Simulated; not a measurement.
# TiAl3: tensor shear ε_xz = +0.92 %

Base system: TiAl3 (space group I4/mmm, No. 139; a = 3.848 Å, c = 8.613 Å; relaxed with 0.1 eV smearing). Axes: x, y, z lie along a, b, c of the conventional cell.

One thing is altered: tensor shear ε_xz = +0.92 % (engineering shear γ = 0.0184), atoms relaxed at fixed cell.

Calculations: DFT with PBE, PAW potentials and a 420 eV plane-wave cutoff, without spin-orbit coupling. Γ-centred 21×21×21 mesh, Fermi–Dirac width 0.1 eV.

* **Volume per atom**: 15.94 Å³ (base 15.94 Å³)
* **Space group**: C2/m (No. 12) (base I4/mmm (No. 139))
* **Shortest interatomic distance**: 2.717 Å (base 2.721 Å)
* **Energy relative to the base (free energy F)**: +1.6 meV/atom
* **Band gap**: zero (base zero)
* **Stress (xx, yy, zz, yz, xz, xy; compression positive)**: (0.1, 0.0, 0.1, 0.0, -1.7, 0.0) GPa

Final structure:

```
CELL_PARAMETERS angstrom
     -1.88453     1.92415     4.28872
      1.96376    -1.92415     4.32412
      1.88453     1.92415    -4.28872
ATOMIC_POSITIONS crystal
  Al 0.50000 0.50000 0.00000
  Al 0.75000 0.24919 0.49919
  Al 0.25000 0.75081 0.50081
  Ti 0.00000 0.00000 0.00000
```

The cells carry an imposed strain or load. Whether these cells are dynamically stable was not tested. All final runs are without spin polarisation.
